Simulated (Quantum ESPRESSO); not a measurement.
Convergence series on SrHfO₃ (Pm-3m, 5 atoms in the cell)

```xyz
5
Lattice="4.1138 0.0000 0.0000 0.0000 4.1138 0.0000 0.0000 0.0000 4.1138" Properties=species:S:1:pos:R:3 pbc="T T T"
O      2.0569     0.0000     0.0000
O      0.0000     2.0569     0.0000
O      0.0000     0.0000     2.0569
Sr     2.0569     2.0569     2.0569
Hf     0.0000     0.0000     0.0000
```

Computed with PBEsol, PseudoDojo standard norm-conserving (PBESOL) pseudopotentials (plane waves; Quantum ESPRESSO).

The starting cell comes from a database of published, mostly measured structures (it also holds non-ambient and calculated ones), without a prior relaxation at this level. Spin-orbit coupling is off.

Held fixed: occupations = smearing; smearing = fermi-dirac; degauss = 0.0036749 Ry; potentials = {O: O.upf, Sr: Sr.upf, Hf: Hf.upf}; K_POINTS = automatic 8 8 8 0 0 0; conv_thr = 1e-11 Ry; mixing_beta = 0.5.

ΔF is the free energy per atom less that of the last row (170 Ry).

| ecutwfc | ΔF (meV/atom) | pressure (GPa) | gap on the mesh (eV) | plane waves | iterations |
|---|---|---|---|---|---|
| 34 Ry | 3176.7 | -90.50 | 3.618 | 1600 | 13 |
| 42 Ry | 1183.7 | -51.07 | 3.734 | 2192 | 15 |
| 51 Ry | 334.2 | -22.51 | 3.727 | 2945 | 15 |
| 59 Ry | 87.8 | -9.72 | 3.732 | 3695 | 14 |
| 68 Ry | 14.8 | -4.25 | 3.732 | 4492 | 13 |
| 76 Ry | 2.2 | -2.88 | 3.732 | 5294 | 13 |
| 85 Ry | 0.42 | -2.59 | 3.732 | 6248 | 14 |
| 98 Ry | 0.27 | -2.57 | 3.732 | 7809 | 14 |
| 110 Ry | 0.21 | -2.57 | 3.732 | 9184 | 13 |
| 128 Ry | 0.11 | -2.58 | 3.732 | 11542 | 15 |
| 149 Ry | 0.03 | -2.57 | 3.732 | 14476 | 16 |
| 170 Ry | 0.00 | -2.57 | 3.732 | 17640 | 14 |

Gap on the mesh within 0.05 eV of the last row: from ecutwfc = 42 Ry on; the one before it is off by 0.11 eV. The value it settles on is 3.73 eV at this level of theory and with the other settings as held.

Energy within 1 meV/atom of the last row: from ecutwfc = 85 Ry on; the one before it is off by 2.2 meV/atom.

Gaps are taken between levels on the mesh.
